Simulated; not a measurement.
# Parameter sweep on Fe2O3 (R-3c, 10 atoms in the cell)

```xyz
10
Lattice="2.5134 1.4511 4.5327 -2.5134 1.4511 4.5327 0.0000 -2.9022 4.5327" Properties=species:S:1:pos:R:3 pbc="T T T"
Fe     0.0000     0.0000    11.6238
Fe     0.0000     0.0000     1.9742
Fe     0.0000     0.0000     8.7732
Fe     0.0000     0.0000     4.8248
O     -0.7676     1.5727     5.6658
O      0.7676    -1.5727     7.9322
O     -0.9782    -1.4511     5.6658
O      0.9782     1.4511     7.9322
O      1.7458    -0.1216     5.6658
O     -1.7458     0.1216     7.9322
```
Moments meant for the start (each program seeds them in its own way; μB, in the order of the atoms Fe Fe Fe Fe O O O O O O): 4.0 4.0 4.0 4.0 0.0 0.0 0.0 0.0 0.0 0.0.

Base run A: revPBE+U, harder PAW files (source: dft) made with PBE run with an electronic-structure code, self-consistent single point.

Its settings: kpoints.mp_grid.grid = 4 4 4; hamiltonian.xc = revpbe; hamiltonian.pseudopotentials = {kind: paw, source: dft}; hamiltonian.hubbard.sites = [{species: Fe, l: d, u_eff: 5.3}] eV; magnetization.spin_polarized = true; scf.occupations.method = cold; scf.occupations.width = 0.2 eV.

The starting cell comes from a database of computed structures (which also holds hypothetical and non-ambient phases and stackings), without a prior relaxation at this level. Its lattice was rescaled by a random factor within 2.5 % of one. The magnetic order is the one reached from the typed start; others were not searched systematically. With U or open f shells several self-consistent states can exist. The program warned that, by what it read of turns of the moments, another magnetic order lies lower. In the base run, with a pressure of about 23 GPa the cell is away from its equilibrium volume at this level. The program's pressure includes its estimate of the finite-basis (Pulay) stress.

ΔF is the free energy per atom less that of run A. A dash stands where there is no value to compare (another energy zero or no entropy term, no result, no spin, no clean gap, or a mesh too coarse for one). Absolute energies have different zeros for different potentials, functionals, Hubbard and dispersion terms and are not compared across them.

These are the values that this program gave, and no reference: magnets with a U can end in a higher state.

Runs:
- B: hamiltonian.hubbard.sites: [{species: Fe, l: d, u_eff: 5.3}] eV → default; magnetization.spin_polarized: true → default [revPBE] (no U and no spin polarisation: a non-magnetic state, unlike real Fe2O3, whose iron atoms carry moments)
- C: parallel starting moments (0.2 0.2 0.2 0.2 0 0 0 0 0 0 μB)
- D: parallel starting moments (1 1 1 1 0 0 0 0 0 0 μB)
- E: parallel starting moments (6 6 6 6 0 0 0 0 0 0 μB)
- F: opposed starting moments (4 -4 4 -4 0 0 0 0 0 0 μB)
- G: opposed starting moments (4 4 -4 -4 0 0 0 0 0 0 μB)
- H: opposed starting moments (4 -4 -4 -4 0 0 0 0 0 0 μB)
- I: opposed starting moments (4 -4 4 4 0 0 0 0 0 0 μB)
- J: non-collinear run, moments along x (4 4 4 4 0 0 0 0 0 0 μB); magnetization.spin_polarized: true → default; magnetization.noncollinear: default → true; spin_axis: default → 1 0 0

```json
[
 {"run": "A", "ΔF (meV/atom)": "0.00", "pressure (GPa)": "22.91", "largest force (eV/Å)": "0.194", "gap on the mesh (eV)": "1.402", "size of the net moment (μB/atom)": "2.00", "Hubbard energy (eV/atom)": "0.648", "k-points": "13"},
 {"run": "B", "ΔF (meV/atom)": "–", "pressure (GPa)": "-21.18", "largest force (eV/Å)": "0.571", "gap on the mesh (eV)": "–", "size of the net moment (μB/atom)": "–", "Hubbard energy (eV/atom)": "–", "k-points": "13"},
 {"run": "C", "ΔF (meV/atom)": "0.00", "pressure (GPa)": "22.91", "largest force (eV/Å)": "0.194", "gap on the mesh (eV)": "1.402", "size of the net moment (μB/atom)": "2.00", "Hubbard energy (eV/atom)": "0.648", "k-points": "13"},
 {"run": "D", "ΔF (meV/atom)": "0.00", "pressure (GPa)": "22.91", "largest force (eV/Å)": "0.194", "gap on the mesh (eV)": "1.402", "size of the net moment (μB/atom)": "2.00", "Hubbard energy (eV/atom)": "0.648", "k-points": "13"},
 {"run": "E", "ΔF (meV/atom)": "0.00", "pressure (GPa)": "22.91", "largest force (eV/Å)": "0.194", "gap on the mesh (eV)": "1.403", "size of the net moment (μB/atom)": "2.00", "Hubbard energy (eV/atom)": "0.648", "k-points": "13"},
 {"run": "F", "ΔF (meV/atom)": "-73.8", "pressure (GPa)": "19.41", "largest force (eV/Å)": "0.295", "gap on the mesh (eV)": "2.135", "size of the net moment (μB/atom)": "0.00", "Hubbard energy (eV/atom)": "0.702", "k-points": "13"},
 {"run": "G", "ΔF (meV/atom)": "-113.4", "pressure (GPa)": "17.57", "largest force (eV/Å)": "0.052", "gap on the mesh (eV)": "2.612", "size of the net moment (μB/atom)": "0.00", "Hubbard energy (eV/atom)": "0.728", "k-points": "14"},
 {"run": "H", "ΔF (meV/atom)": "-60.8", "pressure (GPa)": "19.87", "largest force (eV/Å)": "0.287", "gap on the mesh (eV)": "1.926", "size of the net moment (μB/atom)": "1.00", "Hubbard energy (eV/atom)": "0.695", "k-points": "14"},
 {"run": "I", "ΔF (meV/atom)": "-60.8", "pressure (GPa)": "19.87", "largest force (eV/Å)": "0.287", "gap on the mesh (eV)": "1.926", "size of the net moment (μB/atom)": "1.00", "Hubbard energy (eV/atom)": "0.695", "k-points": "14"},
 {"run": "J", "ΔF (meV/atom)": "-113.4", "pressure (GPa)": "17.57", "largest force (eV/Å)": "0.052", "gap on the mesh (eV)": "2.612", "size of the net moment (μB/atom)": "0.00", "Hubbard energy (eV/atom)": "0.729", "k-points": "24"}
]
```

Run J against A: The run left the parallel order it was started in and ended without a net moment, at the free energy, pressure and gap of the antiferromagnetic run G. The differences thus come from the change of magnetic order, not from the non-collinear treatment. The free energy falls by 113 meV/atom, the pressure goes from 22.91 to 17.57 GPa, the largest force goes from 0.194 to 0.052 eV/Å, the gap on the mesh goes from 1.402 to 2.612 eV and the size of the net moment goes from 2.00 to 0.00 μB/atom.

Run I against A: The free energy drops by 60.8 meV/atom, the pressure goes from 22.91 to 19.87 GPa, the largest force goes from 0.194 to 0.287 eV/Å, the gap on the mesh goes from 1.402 to 1.926 eV and the size of the net moment goes from 2.00 to 1.00 μB/atom.

Keys are those of the program.
